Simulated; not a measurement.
# W, response to strain

Take W in the bcc (W type) structure (space group Im-3m, No. 229; relaxed with 0.1 eV smearing) as the base.

```
W
1.0
   -1.59190     1.59190     1.59190
    1.59190    -1.59190     1.59190
    1.59190     1.59190    -1.59190
W
1
Cartesian
  0.00000   0.00000   0.00000
```

Cartesian axes are those of the cell as printed.

Strains are applied to the cell and any free atomic positions relax; under biaxial strain the out-of-plane vector relaxes too.

Computed with PBE, PAW, 420 eV (spin-orbit coupling left out).

Candidates:
(a) biaxial strain −3.08 %, plane normal [001], relaxed out of plane
(b) isotropic strain −5.83 %
(c) uniaxial strain ε_zz = +5.38 %
(d) uniaxial strain ε_yy = +2.84 %
(e) strain tensor (xx, yy, zz, yz, xz, xy) = (+0.36, −2.30, −0.50, +1.43, +0.75, +1.38) %

Notes on the quantities. energy relative to the base: free energy F.

Order them by energy relative to the base, lowest first.

(d) uniaxial strain ε_yy = +2.84 % (+19 meV/atom), (e) strain tensor (xx, yy, zz, yz, xz, xy) = (+0.36, −2.30, −0.50, +1.43, +0.75, +1.38) % (+29 meV/atom), (a) biaxial strain −3.08 %, plane normal [001], relaxed out of plane (+55 meV/atom), (c) uniaxial strain ε_zz = +5.38 % (+66 meV/atom), (b) isotropic strain −5.83 % (+0.563 eV/atom)

Whether these cells are dynamically stable was not tested. All final runs are without spin polarisation.
